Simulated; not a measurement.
Start of a relaxation of fcc Au (1 1 1) on beta Ga2O3 (-2 0 1) (film strained to the substrate, started from cuts of the bulks and a machine-learned relaxation), prepared with a machine-learned potential:

```
CELL_PARAMETERS angstrom
      3.08342     0.00000    -0.00921
      1.54171     7.48293    -0.00090
      1.09091    -0.61226    21.15825
ATOMIC_POSITIONS crystal
  Ga 0.93218 0.02173 0.05345
  Ga 0.22265 0.40376 0.04777
  Ga 0.54544 0.72018 0.13910
  Ga 0.79659 0.25033 0.18938
  Ga 0.10576 0.57444 0.27599
  Ga 0.42015 0.94519 0.27638
  Ga 0.73238 0.26917 0.36257
  Ga 0.93388 0.80254 0.41406
  Ga 0.21050 0.12067 0.50513
  Ga 0.56150 0.50036 0.49896
  O  0.45048 0.94506 0.10489
  O  0.89287 0.03092 0.22852
  O  0.54872 0.70406 0.22777
  O  0.80448 0.26715 0.09991
  O  0.22746 0.37037 0.21560
  O  0.11113 0.60990 0.10858
  O  0.63335 0.48873 0.32404
  O  0.03911 0.57802 0.44896
  O  0.71047 0.25413 0.45201
  O  0.96366 0.81568 0.32539
  O  0.36864 0.91135 0.44578
  O  0.30078 0.14810 0.33710
  Au 0.44357 0.60167 0.61048
  Au 0.77516 0.93290 0.60951
  Au 0.10591 0.26274 0.61459
  Au 0.50980 0.37093 0.72451
  Au 0.84547 0.70304 0.72236
  Au 0.18092 0.03167 0.72267
  Au 0.59888 0.14517 0.83348
  Au 0.92323 0.48451 0.83524
  Au 0.26565 0.81320 0.83563
  Au 0.71738 0.91977 0.94895
  Au 0.04351 0.25642 0.94479
  Au 0.37014 0.58768 0.94953
```

Computed with PBE (plane waves to 420 eV, PAW). Spin–orbit coupling is left out; the runs are not spin-polarised. Its k-point mesh 10×4×1, Fermi–Dirac width 0.05 eV.

Held fixed: cell quantities a, b, gamma; free forces relaxed under 0.04 eV/Å.

Q: What does it relax into, and how much energy is released?

A: The energy falls by 0.659 eV, and the end has space group P1.

```
CELL_PARAMETERS angstrom
      3.08241     0.00141    -0.07953
      1.54542     7.47776     0.25672
      0.60690     0.21682    20.87358
ATOMIC_POSITIONS crystal
  Ga 0.78715 0.06428 0.05024
  Ga 0.09462 0.44506 0.04870
  Ga 0.44326 0.74816 0.13773
  Ga 0.68294 0.27038 0.18898
  Ga 0.02903 0.57483 0.27772
  Ga 0.34404 0.94492 0.27720
  Ga 0.69042 0.24944 0.36592
  Ga 0.92907 0.77127 0.41715
  Ga 0.27680 0.07453 0.50619
  Ga 0.58519 0.45527 0.50465
  O  0.32799 0.98118 0.10236
  O  0.79638 0.04224 0.22858
  O  0.45966 0.71481 0.22809
  O  0.66648 0.30436 0.09730
  O  0.12517 0.38487 0.21550
  O  0.99798 0.63999 0.10790
  O  0.57675 0.47760 0.32638
  O  0.04472 0.53819 0.45245
  O  0.70606 0.21524 0.45757
  O  0.91283 0.80497 0.32683
  O  0.37446 0.87935 0.44703
  O  0.24816 0.13501 0.33940
  Au 0.49663 0.63700 0.60735
  Au 0.83436 0.96031 0.60315
  Au 0.16161 0.30661 0.60258
  Au 0.62019 0.38416 0.72094
  Au 0.95218 0.72040 0.72148
  Au 0.28486 0.05451 0.71971
  Au 0.74304 0.13678 0.83389
  Au 0.07846 0.46653 0.83519
  Au 0.41270 0.80042 0.83341
  Au 0.87049 0.88386 0.94740
  Au 0.20578 0.21438 0.95216
  Au 0.53234 0.56066 0.95196
```
